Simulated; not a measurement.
epsilon TaN: the defect N on the Ta site

Level of theory: PBE, PAW (plane waves to 420 eV). Cell and caveats: 72-site cell; 4×4×4 Γ-centred k-points; start: the Ta(1,3-fold) site; no spin–orbit coupling; finite-size errors of tenths of an eV; the relaxation kept the symmetry of the starting site; flagged in the runs: a host that isn't quite at rest in this cell.

Neighbours after relaxation, in Å: of the N atom: N 1.99, N 1.99, N 1.99, Ta 2.94, Ta 2.94.

Formation energies E_f are those of the neutral cell. Chemical conditions: N-rich (Δμ(N) = -0.67 eV, Δμ(Ta) = -1.66 eV, bounded by Ta3N5 (Cmcm); only phases computed here count, gases as isolated molecules at 0 K); Ta-rich (Δμ(N) = -1.91 eV, Δμ(Ta) = -0.41 eV, bounded by Ta2N (P-31m); only phases computed here count, gases as isolated molecules at 0 K). Reference phases: N: N2 molecule in a box, Ta: bcc Ta.

```
charge         moment (μB)  point group  largest move off a lattice site (Å)  E_f, N-rich (eV)  E_f, Ta-rich (eV)
------  ------------------  -----------  -----------------------------------  ----------------  -----------------
0       not spin-polarised          D3h                                 0.06              7.67              10.17
```

Point groups are those of the whole cell at tolerances of 0.03 and 0.1 Å ("near" where only the looser one holds); none is given for unsettled states.

Flagged in the runs: a host that isn't quite at rest in this cell.

All states together cost about 40 core-minutes (a rough figure).
